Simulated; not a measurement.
**HfO2, response to strain**

Start from HfO2 in the fluorite structure (space group Fm-3m, No. 225; a = 5.098 Å). Axes: x, y, z lie along the cube axes.

Strains are applied to the cell and any free atomic positions relax.

Calculations: unnamed code, PBE, PAW, cutoff 420 eV, scalar-relativistic without spin-orbit coupling.

Candidates:
(a) uniaxial strain ε_zz = +2.50 %
(b) uniaxial strain ε_zz = −2.00 %
(c) uniaxial strain ε_zz = −1.50 %
(d) uniaxial strain ε_zz = +2.00 %
(e) uniaxial strain ε_zz = −3.00 %

Base values:

The band gap comes out as 3.75 eV.

Order them by band gap, lowest first.

(e) uniaxial strain ε_zz = −3.00 % (3.52 eV), (a) uniaxial strain ε_zz = +2.50 % (3.54 eV), (d) uniaxial strain ε_zz = +2.00 % (3.61 eV), (b) uniaxial strain ε_zz = −2.00 % (3.63 eV), (c) uniaxial strain ε_zz = −1.50 % (3.67 eV)

With Hf present, leaving out spin-orbit coupling can change the band edges. No phonon test of stability was made. This is not the structure that HfO2 has at room temperature and ambient pressure.
